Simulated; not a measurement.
Structure of amorphous Si$_{24}$O$_{48}$H$_{2}$ (periodic cell): The frame is taken from the quench, at a set temperature of 300 K (mean kinetic temperature of the stretch 362 K), run with the CHGNet potential and a short-range wall. O atoms were pushed apart under 1.9 Å during the dynamics, to hinder bonds among them. The volume is set by the preparation, not predicted. It is a model cell: composition and starting density were chosen by hand, and all elements were melted together. Formal charges leave 2 electrons over. The stretch lasted under a few ps.

```xyz
74
Lattice="10.3479 0.0000 0.0000 0.0000 10.3479 0.0000 0.0000 0.0000 10.3479" Properties=species:S:1:pos:R:3 pbc="T T T"
Si     9.3532     3.7781     3.0622
Si     5.2116     7.3478     0.9949
Si     9.9139     3.1415     9.3552
Si     6.8804     4.9838    10.0636
Si     0.9760     1.6470     3.6820
Si     1.2724     0.7134     9.1094
Si     4.8349     5.8038     3.7154
Si     9.2257     9.1733     8.3392
Si     3.0076     8.7100     9.5457
Si     7.8429     5.8348     4.8920
Si     3.3989     3.3206     4.1940
Si     2.2174     5.7044     5.1092
Si     3.9001     0.4538     7.9149
Si     4.9611     9.7728     5.1231
Si     2.4148     9.8890     5.2693
Si     9.6714     9.8490     2.9810
Si     1.2615     7.6832     7.1366
Si     0.0998     6.8386     2.9870
Si     7.7954     3.8777     7.2569
Si     9.8292     5.2909     0.7323
Si     5.6193     2.0156     6.1617
Si     7.4545     9.6520     0.6470
Si     7.4859     2.4929     1.0262
Si     7.3169     8.1632     6.4232
O      8.9026     2.6501     0.2247
O      8.2928     9.4168     6.8494
O      9.1905     3.1617     7.8553
O      8.1141     9.3635     9.5097
O      2.4454     1.1614     8.0115
O     10.2860     6.7700     1.3322
O      3.7378     6.2649     4.8689
O      1.3573     0.7349     4.9786
O      0.4896     0.5965     2.5430
O      5.8460     0.7328     5.2024
O      0.7594     2.1109     9.7010
O      5.9864     8.5368     5.4442
O      3.6220     9.5131     4.1595
O      5.7512     6.1841    10.2837
O      2.3868     7.8087     8.3829
O     10.1296     2.7189     4.0294
O      7.8760     3.0989     2.5459
O      4.5295     2.8871     5.3465
O      1.4625     8.7736     5.9700
O      3.7901     7.9739     0.4607
O      4.1340     4.4189     3.1853
O      6.2559     8.6318     0.9129
O      6.7118     7.4564     7.7582
O      2.1948     4.0686     5.1171
O      1.8936     9.8383    10.0319
O      8.6062     9.5117     1.7980
O      6.3298     3.4754     0.3706
O      1.3896     6.2095     6.4436
O      3.7941    10.0939     6.4138
O      4.9806     6.8559     2.5265
O      8.8617     0.1789     4.2375
O      2.4772     2.3127     3.3089
O      0.0232     4.7166     9.6692
O      7.0216     2.7626     6.4077
O      4.2121     9.6627     8.8849
O     10.3273     4.2896     1.8596
O      4.9833     1.6642     7.6543
O      8.2675     4.9186     6.1403
O      8.2151     7.3468     5.2717
O      0.0012     0.0695     8.3218
O      6.9739     0.8878     0.8325
O      8.1676     5.4083     0.5892
O     10.2298     8.3979     3.4499
O      7.0543     4.6713     8.4622
O      1.3574     6.0764     3.6497
O      8.9782     5.3562     3.6922
O      6.3911     5.7064     4.2782
O     10.0723     7.8171     7.7340
H      5.7888     7.3070     7.7902
H      9.0643    10.2538     5.1885
```

Method: PBE, scalar-relativistic without spin-orbit coupling (plane waves to 420 eV, PAW). Sampling: the zone centre alone; Fermi-Dirac width 0.02 eV; no spin polarisation.

Q: What static pressure (without the ions' kinetic part) does the frame have on this sampling and cutoff?

A: 0.24 GPa

Q: Predict the force on each atom.

A: 
| atom | Fx | Fy | Fz |
|---|---|---|---|
| Si1 | -2.08 | -0.27 | 0.34 |
| Si2 | 0.51 | 0.66 | -0.95 |
| Si3 | -1.30 | 0.26 | -0.09 |
| Si4 | -2.00 | -1.27 | 0.67 |
| Si5 | 1.07 | 0.74 | -0.20 |
| Si6 | 0.00 | -0.54 | -0.82 |
| Si7 | 0.34 | -0.29 | 0.66 |
| Si8 | 0.24 | 0.99 | -2.87 |
| Si9 | 0.98 | 0.55 | 2.11 |
| Si10 | 1.65 | -0.79 | -0.78 |
| Si11 | -0.33 | 0.79 | 0.92 |
| Si12 | -1.60 | -0.22 | -1.25 |
| Si13 | 0.03 | 4.31 | -1.72 |
| Si14 | 0.74 | -2.03 | -0.08 |
| Si15 | -0.72 | -0.35 | -0.10 |
| Si16 | -1.52 | 0.09 | 0.17 |
| Si17 | -0.69 | -0.90 | 1.52 |
| Si18 | -0.55 | 0.71 | 0.26 |
| Si19 | 2.00 | -0.35 | 0.99 |
| Si20 | -1.19 | 1.91 | -1.16 |
| Si21 | -0.24 | 0.86 | 0.50 |
| Si22 | 0.93 | 1.48 | 0.81 |
| Si23 | -0.48 | -0.87 | -0.11 |
| Si24 | -0.04 | 1.12 | -1.68 |
| O25 | -0.31 | 0.11 | -1.01 |
| O26 | 0.21 | -0.33 | 1.72 |
| O27 | -0.02 | -0.08 | 0.96 |
| O28 | 0.55 | -0.32 | 0.15 |
| O29 | -0.45 | -0.57 | 0.76 |
| O30 | 0.37 | -0.37 | -0.24 |
| O31 | 0.40 | 0.63 | 0.56 |
| O32 | 0.66 | -0.30 | 1.01 |
| O33 | -0.15 | -0.34 | -0.67 |
| O34 | 0.80 | 0.47 | -0.40 |
| O35 | 0.89 | 0.20 | -0.06 |
| O36 | -0.77 | 0.57 | 0.32 |
| O37 | 0.03 | 0.18 | 0.16 |
| O38 | 0.01 | -0.34 | 0.45 |
| O39 | -0.69 | -0.73 | -1.19 |
| O40 | 0.41 | 0.58 | -0.27 |
| O41 | 1.07 | -0.15 | -0.05 |
| O42 | -1.03 | 0.46 | -1.11 |
| O43 | 0.89 | 0.55 | -0.38 |
| O44 | -1.12 | -0.12 | -1.03 |
| O45 | 0.36 | -0.85 | 0.23 |
| O46 | -0.66 | -0.90 | 0.36 |
| O47 | 2.11 | 0.12 | -0.21 |
| O48 | 1.14 | 0.33 | -0.11 |
| O49 | 0.06 | 0.16 | 0.32 |
| O50 | 0.36 | -0.06 | -0.33 |
| O51 | 0.78 | 1.25 | -0.35 |
| O52 | 0.81 | 0.06 | -0.44 |
| O53 | -0.75 | -0.75 | -1.36 |
| O54 | -0.03 | 0.63 | -1.17 |
| O55 | 0.33 | -0.47 | 1.02 |
| O56 | -0.28 | -0.55 | -0.27 |
| O57 | 0.32 | -0.41 | -0.45 |
| O58 | -0.80 | -0.55 | 0.00 |
| O59 | 0.88 | -2.23 | 2.06 |
| O60 | 0.31 | -1.63 | 1.30 |
| O61 | 0.23 | -0.90 | -0.11 |
| O62 | -0.06 | 0.42 | -0.10 |
| O63 | -0.37 | 0.44 | 0.95 |
| O64 | -1.03 | -0.95 | 0.03 |
| O65 | 0.16 | 0.99 | 0.00 |
| O66 | 1.12 | 0.37 | -0.01 |
| O67 | 1.25 | -0.95 | -0.02 |
| O68 | -0.27 | 0.13 | 0.42 |
| O69 | 0.85 | 0.38 | 1.23 |
| O70 | -0.03 | -0.46 | 0.15 |
| O71 | -1.99 | -0.69 | -0.09 |
| O72 | -0.01 | 0.55 | 1.38 |
| H73 | -1.88 | -0.46 | 0.09 |
| H74 | -0.43 | 0.26 | -1.35 |
(forces in eV/Å)
